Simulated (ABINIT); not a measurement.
A relaxation of the atoms of NiSi₂ (I4mm, 3 atoms in the cell) with ABINIT.

Method: PBE, PAW (JTH v2.0 PBE PAW) (plane waves; ABINIT 10.0.3).

Input as run:

```
# NiSi2, JTH v2.0 PBE PAW
pp_dirpath "./"
pseudos "Si.GGA_PBE-JTH.xml, Ni.GGA_PBE-JTH.xml"
acell 7.2073612857 7.2073612857 7.2073612857
rprim
         0.0000000000    0.7071067812    0.7071067812
         0.7071067812    0.0000000000    0.7071067812
         0.7071067812    0.7071067812    0.0000000000
natom 3
ntypat 2
znucl 14 28
typat 1 1 2
xcart
         2.5481870198    2.5481870198    2.5481870198
         7.6445610594    7.6445610594    7.6445610594
         5.0963740396    5.0963740396    0.2834603241
ecut 30 Ha
pawecutdg 60 Ha
pawxcdev 0
occopt 7
tsmear 0.1 eV
nband 18
kptopt 1
ngkpt 5 5 5
nshiftk 1
shiftk 0 0 0
nstep 50
tolvrs 1.0e-11
ionmov 2
ntime 40
tolmxf 0.000389
prtwf 0
prtden 0
enunit 1
```

Log, with long lists cut:

```
--- !BeginCycle
solver: {iscf: 17, nstep: 50, nline: 4, wfoptalg: 10, }
tolerances: {tolvrs: 1.00E-11, }
...

     iter   Etot(hartree)      deltaE(h)  residm     nres2
 ETOT  1  -176.46947095719    -1.765E+02 4.812E+00 1.941E+01
 ETOT  2  -178.94560483440    -2.476E+00 1.583E-01 8.495E+01
 ETOT  3  -178.87665055204     6.895E-02 5.031E-02 1.564E+01
 ETOT  4  -178.86902038954     7.630E-03 6.651E-03 3.561E+00
 ETOT  5  -178.86454241590     4.478E-03 1.987E-03 8.560E-01
   [... 31 lines left out ...]
 ETOT 37  -178.86424396309    -3.070E-12 3.000E-06 4.041E-10
 ETOT 38  -178.86424396309     1.279E-12 4.801E-06 3.173E-10
 ETOT 39  -178.86424396309    -8.811E-13 3.020E-06 1.339E-10
 ETOT 40  -178.86424396309    -7.105E-13 4.789E-06 3.607E-12
 At SCF step   40       nres2   =  3.61E-12 < tolvrs=  1.00E-11 =>converged.

 Cartesian components of stress tensor (hartree/bohr^3)
  sigma(1 1)= -1.15690778E-04  sigma(3 2)=  0.00000000E+00
  sigma(2 2)= -1.15690778E-04  sigma(3 1)=  0.00000000E+00
  sigma(3 3)= -6.77287606E-05  sigma(2 1)=  0.00000000E+00

 ----iterations are completed or convergence reached----

 reduced coordinates (array xred) for    3 atoms
       0.259225701140      0.259225701140      0.240774298845
       0.759225701140      0.759225701140      0.740774298845
       0.009358597707      0.009358597707      0.990641402278
 cartesian forces (eV/Angstrom) at end:
    1      0.00000000000000    -0.00000000000000     0.00388675939188
    2      0.00000000000000    -0.00000000000000     0.00388675939188
   [... lines left out ...]
 Fermi (or HOMO) energy (eV) =  10.68848   Average Vxc (eV)= -11.68868
total_energy        : -1.78868714995638E+02
   [... lines left out ...]
     2        0.009225701147      0.009225701147     -0.009225701147
     3       -0.018451402294     -0.018451402294      0.018451402294

-Cartesian components of stress tensor (GPa)         [Pressure=  1.4912E+00 GPa]
- sigma(1 1)= -1.49123109E+00  sigma(3 2)=  0.00000000E+00
- sigma(2 2)= -1.49123109E+00  sigma(3 1)=  0.00000000E+00
- sigma(3 3)= -1.49122812E+00  sigma(2 1)=  0.00000000E+00

 Calculation completed.
```

The run converged. 

Summary of the result:
Free energy E − TS: -4867.27 eV
Fermi level (on the code's own zero): 10.69 eV
Pressure: 1.49 GPa
Largest force (vector length): 0.008 eV/Å
Relaxation steps: 3

The starting cell has typed, rounded lattice constants, without a prior relaxation at this level. Its lattice was rescaled by up to half a per cent. For this run, on top of that: one atom moved by 0.15 angstrom. Spin polarisation is off. The relaxation keeps the symmetry of its start, so its end need not be a minimum.

Cost on one core of a shared machine: roughly 4 min.
